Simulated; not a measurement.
## What tensor shear ε_xy = +1.86 % does to CdGeAs2

The reference is CdGeAs2 in the chalcopyrite structure (space group I-42d, No. 122; a = 6.047 Å, c = 11.490 Å). Axes: x, y, z lie along a, b, c of the conventional cell.

The change: a pure shear with ε_xy = ε_yx = 0.0186; the atoms relax in the strained cell.

The values are results of PBE (PAW; 420 eV plane waves; spin-orbit coupling left out), not measurements. Γ-centred 8×8×8 mesh, Fermi–Dirac width 0.05 eV.

The volume per atom is nearly the same (26.26 Å³ against 26.25 Å³) and the space group goes from I-42d (No. 122) to Fdd2 (No. 43). The shortest interatomic distance decreases by 0.020 bohr, from 4.695 bohr to 4.675 bohr and the energy goes up by 4.0 meV/atom. The band gap stays essentially unchanged (0.12 eV against 0.11 eV) (uncertain: the Fermi level lies in a band; both cells) and the largest internal atomic displacement is 0.027 Å. The stress (xx, yy, zz, yz, xz, xy; compression positive) comes out as (0.04, 0.04, -0.02, 0.00, 0.00, -1.30) GPa.

Stability against distortions was not tested. A zero or small gap of CdGeAs2 can be the functional's error rather than a property of the material.
